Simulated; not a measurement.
Band structure of GeSe (Pnma, 8 atoms in the cell).

```xyz
8
Lattice="11.3686 0.0000 0.0000 0.0000 3.8251 0.0000 0.0000 0.0000 4.7110" Properties=species:S:1:pos:R:3 pbc="T T T"
Ge     1.4677     0.9563     0.5606
Ge     9.9009     2.8688     4.1504
Ge     4.2166     2.8688     2.9161
Ge     7.1520     0.9563     1.7949
Se     9.6551     0.9563     2.4284
Se     1.7135     2.8688     2.2826
Se     7.3978     2.8688     0.0729
Se     3.9708     0.9563     4.6381
```

Computed with PBE, PAW files (plane waves).

Settings: kpoints.mp_grid.grid = 1 3 3; hamiltonian.xc = pbe; hamiltonian.pseudopotentials = {kind: paw} (the program's default PAW files); scf.occupations.method = fixed; kpoints.band_path.npoints = 8.

The starting cell comes from a database of computed structures (which also holds hypothetical and non-ambient phases and stackings), without a prior relaxation at this level. Its lattice was rescaled by a random factor within 2.5 % of one.

### Question
Predict the gap along the standard path and the places of the band edges.

### Answer
The gap along the path is 0.90 eV, direct at Γ to within 0.01 eV.

Levels in eV from the top of the valence band on the path, bands 57 to 64:
| point | 57 | 58 | 59 | 60 | 61 | 62 | 63 | 64 |
|---|---|---|---|---|---|---|---|---|
| Γ | -1.28 | -0.95 | -0.80 | 0.00 | 0.90 | 2.35 | 2.53 | 2.55 |
| X | -1.62 | -1.62 | -1.28 | -1.28 | 1.00 | 1.00 | 1.41 | 1.41 |
| S | -1.76 | -1.76 | -1.32 | -1.32 | 2.81 | 2.81 | 2.93 | 2.93 |
| Y | -0.99 | -0.99 | -0.48 | -0.48 | 1.40 | 1.40 | 1.97 | 1.97 |
| Z | -1.46 | -1.46 | -0.39 | -0.39 | 2.06 | 2.06 | 2.39 | 2.39 |
| U | -1.62 | -1.62 | -1.62 | -1.62 | 1.43 | 1.43 | 1.43 | 1.43 |
| R | -1.33 | -1.33 | -1.33 | -1.33 | 2.59 | 2.59 | 2.59 | 2.59 |
| T | -0.75 | -0.75 | -0.53 | -0.53 | 1.44 | 1.44 | 1.87 | 1.87 |

Keys are those of the program.
